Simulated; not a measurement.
Consider a (111) superlattice of 7 double layers of CdS and 5 of CdSe (both in the zinc blende type), in-plane lattice that of InP; the cell holds Cd12S7Se5 (CdS and CdSe held in this type, which need not be the stable form). Offsets are the edge of CdSe less that of CdS.

Methods: PBE (plane waves to 420 eV, PAW); HSE06 (plane waves to 420 eV, PAW). Geometries and values that name no level are of the first. Spin–orbit coupling is left out; PBE gaps are too small against experiment. Its k-point mesh 9×9×1, Fermi–Dirac width 0.01 eV. HSE06 ran on meshes of its own (6×6×2); its edges and gaps are taken over the mesh and over extra points off it, mostly where PBE has its edges.

Q: Predict its period, gap and band alignment.

A: The period comes out as 42.32 Å and the in-plane lattice vector comes out as 4.214 Å. The strain of bulk CdS held on this lattice, in plane and along the normal comes out as +0.56 %, then -0.47 %, the strain of bulk CdSe held on this lattice, in plane and along the normal comes out as -3.81 %, then +3.19 % and the PBE gap of the superlattice over the mesh and listed points off it comes out as 0.46 eV. The slope of the mean potential energy along the normal is 0.8 MV/cm × e in size in CdS and 1.0 MV/cm × e in CdSe, with opposite signs in the two layers. The valence offset, CdSe less CdS (PBE) is +0.58 eV and the valence offset, CdSe less CdS (HSE06 edges on the PBE line-up) is +0.65 eV.
